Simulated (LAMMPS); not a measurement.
Molecular dynamics of Cu (fcc) with 90 % of Cu sites Zr, 2048 atoms, at 1440 K and 0 GPa, heated as the crystal.

Level of theory: classical MD, pair style eam/fs, file CuZr_mm.eam.fs (LAMMPS).

Give g(r) against r (Å) as the simulation yields it.

State found: slow or partial motion within 30 ps, no clear phase. The starting fcc lattice was not kept: the first shell holds about 14 neighbours, as the first two shells of bcc together do, not the 12 of fcc. Only 204 of the atoms are Cu, so the Cu-Cu column is noisy: its jumps from one r to the next are poor sampling, not structure.
| r (Å) | g(r), Cu-Zr | g(r), Zr-Zr | g(r), Cu-Cu |
|---|---|---|---|
| 2.060 | 0.000 | 0.000 | 0.212 |
| 2.100 | 0.000 | 0.000 | 0.340 |
| 2.140 | 0.000 | 0.000 | 0.262 |
| 2.180 | 0.003 | 0.000 | 0.694 |
| 2.220 | 0.027 | 0.000 | 0.790 |
| 2.260 | 0.049 | 0.000 | 1.23 |
| 2.300 | 0.056 | 0.000 | 1.02 |
| 2.340 | 0.106 | 0.000 | 1.15 |
| 2.380 | 0.190 | 0.003 | 1.27 |
| 2.420 | 0.342 | 0.012 | 1.23 |
| 2.460 | 0.504 | 0.034 | 1.83 |
| 2.500 | 0.695 | 0.055 | 1.73 |
| 2.540 | 0.948 | 0.094 | 1.67 |
| 2.580 | 1.32 | 0.131 | 2.03 |
| 2.620 | 1.65 | 0.215 | 1.79 |
| 2.660 | 1.90 | 0.300 | 1.23 |
| 2.700 | 2.16 | 0.456 | 1.60 |
| 2.740 | 2.59 | 0.621 | 1.36 |
| 2.780 | 2.79 | 0.842 | 1.82 |
| 2.820 | 2.92 | 1.19 | 1.43 |
| 2.860 | 2.94 | 1.45 | 1.57 |
| 2.900 | 3.08 | 1.80 | 0.855 |
| 2.940 | 2.85 | 2.15 | 1.04 |
| 2.980 | 2.75 | 2.45 | 1.25 |
| 3.020 | 2.69 | 2.69 | 1.12 |
| 3.060 | 2.38 | 2.86 | 0.800 |
| 3.100 | 2.28 | 2.94 | 1.22 |
| 3.140 | 2.10 | 3.00 | 0.851 |
| 3.180 | 1.92 | 3.03 | 0.889 |
| 3.220 | 1.74 | 2.96 | 1.04 |
| 3.260 | 1.56 | 2.83 | 0.874 |
| 3.300 | 1.38 | 2.69 | 0.908 |
| 3.340 | 1.27 | 2.56 | 1.10 |
| 3.380 | 1.16 | 2.40 | 1.02 |
| 3.420 | 1.13 | 2.16 | 0.922 |
| 3.460 | 1.00 | 2.03 | 0.901 |
| 3.500 | 0.911 | 1.75 | 1.27 |
| 3.540 | 0.885 | 1.55 | 1.12 |
| 3.580 | 0.841 | 1.35 | 0.982 |
| 3.620 | 0.721 | 1.16 | 1.24 |
| 3.660 | 0.669 | 1.02 | 1.10 |
| 3.700 | 0.656 | 0.936 | 1.23 |
| 3.740 | 0.594 | 0.820 | 1.26 |
| 3.780 | 0.607 | 0.711 | 0.965 |
| 3.820 | 0.567 | 0.653 | 1.21 |
| 3.860 | 0.491 | 0.597 | 1.33 |
| 3.900 | 0.502 | 0.518 | 1.22 |
| 3.940 | 0.438 | 0.496 | 1.14 |
| 3.980 | 0.488 | 0.456 | 0.832 |
| 4.020 | 0.463 | 0.428 | 1.11 |
| 4.060 | 0.458 | 0.390 | 1.13 |
| 4.100 | 0.434 | 0.372 | 1.09 |
| 4.140 | 0.392 | 0.354 | 1.19 |
| 4.180 | 0.418 | 0.319 | 1.17 |
| 4.220 | 0.410 | 0.324 | 1.06 |
| 4.260 | 0.429 | 0.320 | 1.17 |
| 4.300 | 0.438 | 0.323 | 1.12 |
| 4.340 | 0.464 | 0.323 | 1.00 |
| 4.380 | 0.427 | 0.328 | 0.875 |
| 4.420 | 0.477 | 0.342 | 0.920 |
| 4.460 | 0.431 | 0.377 | 1.02 |
| 4.500 | 0.474 | 0.416 | 1.27 |
| 4.540 | 0.516 | 0.422 | 1.19 |
| 4.580 | 0.512 | 0.467 | 1.16 |
| 4.620 | 0.637 | 0.503 | 1.26 |
| 4.660 | 0.608 | 0.537 | 0.980 |
| 4.700 | 0.667 | 0.587 | 1.26 |
| 4.740 | 0.751 | 0.655 | 1.40 |
| 4.780 | 0.765 | 0.682 | 1.22 |
| 4.820 | 0.778 | 0.717 | 1.32 |
| 4.860 | 0.863 | 0.764 | 1.18 |
| 4.900 | 0.915 | 0.799 | 1.16 |
| 4.940 | 0.957 | 0.840 | 1.24 |
| 4.980 | 0.989 | 0.888 | 0.943 |
| 5.020 | 1.04 | 0.892 | 1.38 |
| 5.060 | 1.06 | 0.942 | 1.36 |
| 5.100 | 1.10 | 0.991 | 0.922 |
| 5.140 | 1.13 | 0.994 | 1.37 |
| 5.180 | 1.16 | 1.01 | 1.18 |
| 5.220 | 1.21 | 1.05 | 0.979 |
| 5.260 | 1.20 | 1.06 | 1.18 |
| 5.300 | 1.18 | 1.09 | 1.18 |
| 5.340 | 1.17 | 1.11 | 1.06 |
| 5.380 | 1.25 | 1.14 | 1.17 |
| 5.420 | 1.31 | 1.17 | 1.06 |
| 5.460 | 1.39 | 1.22 | 1.03 |
| 5.500 | 1.32 | 1.25 | 1.18 |
| 5.540 | 1.41 | 1.31 | 1.28 |
| 5.580 | 1.44 | 1.37 | 1.20 |
| 5.620 | 1.48 | 1.42 | 1.39 |
| 5.660 | 1.53 | 1.48 | 1.20 |
| 5.700 | 1.57 | 1.52 | 1.37 |
| 5.740 | 1.57 | 1.57 | 1.33 |
| 5.780 | 1.54 | 1.60 | 1.26 |
| 5.820 | 1.56 | 1.65 | 1.14 |
| 5.860 | 1.48 | 1.69 | 1.27 |
| 5.900 | 1.48 | 1.70 | 1.16 |
| 5.940 | 1.47 | 1.69 | 1.18 |
| 5.980 | 1.41 | 1.68 | 1.26 |
| 6.020 | 1.31 | 1.66 | 1.15 |
| 6.060 | 1.30 | 1.63 | 1.13 |
| 6.100 | 1.26 | 1.58 | 1.14 |
| 6.140 | 1.24 | 1.53 | 1.04 |

Caution: the random arrangement on an fcc lattice is only the imposed start, and need not be a phase that exists in equilibrium.
